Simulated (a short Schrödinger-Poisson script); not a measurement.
## MOS inversion layer, ZrO2 on p-type Ge(100)

Stack: MOS inversion layer, ZrO2 on p-type Ge(100), at 300 K.

| layer | material | thickness (nm) | Na (cm⁻³) |
|---|---|---|---|
| 1 | ZrO2 | 12.9 | - |
| 2 | Ge | 1600 | 6.7e16 |

Constants are typed, rounded textbook-type inputs, not results; the design itself was drawn at random and stands for no fabricated device. ZrO2: permittivity 25, conduction-band edge (eV) 1.4, gap (eV) 5.7, electron mass (mₑ) 0.3. Ge: permittivity 16, conduction-band edge (eV) 0, gap (eV) 0.664, Nv at 300 K (cm⁻³) 6e18.

Channel valleys (confinement mass, in-plane density-of-states mass, number): L4 0.12, 0.295, 4. At the gate the conduction-band edge of layer 1 lies 1.52 eV − eVg above the Fermi level of the channel; the field vanishes at the back. Gaps are held at their typed values at every temperature. Mesh 0.03 nm at interfaces.

Solved with a short Schrödinger-Poisson script written for these runs: 1D Poisson equation in equilibrium, electrons quantum, Hartree (BenDaniel-Duke, 12 states a valley, the channel's in-plane mass for all, wave functions ending at the dielectric), parabolic valleys, classical holes, full ionisation, no traps, pinning or gate leakage.

```tsv
Vg (V)	electrons (cm⁻²)	C (μF/cm²)	L4 E0 (meV)	L4 E1 (meV)
-0.4	1.03e6	0.445	540.5	547.7
-0.2	4.11e6	0.192	405.2	435.9
0	1.67e9	0.145	237.8	279.3
0.2	3.18e11	0.743	99.6	150.3
0.4	1.50e12	1.10	57.0	118.4
0.6	2.94e12	1.21	37.3	107.9
0.8	4.49e12	1.27	24.3	102.8
1	6.10e12	1.31	14.4	99.9
1.2	7.75e12	1.33	6.2	98.1
1.4	9.42e12	1.35	-0.9	96.9
1.6	1.11e13	1.37	-	-
```

Subbands count from the Fermi level; a dash marks a level above the dielectric's band edge.

Only the L valleys are kept; under strong confinement the Δ valleys of Ge fill too.
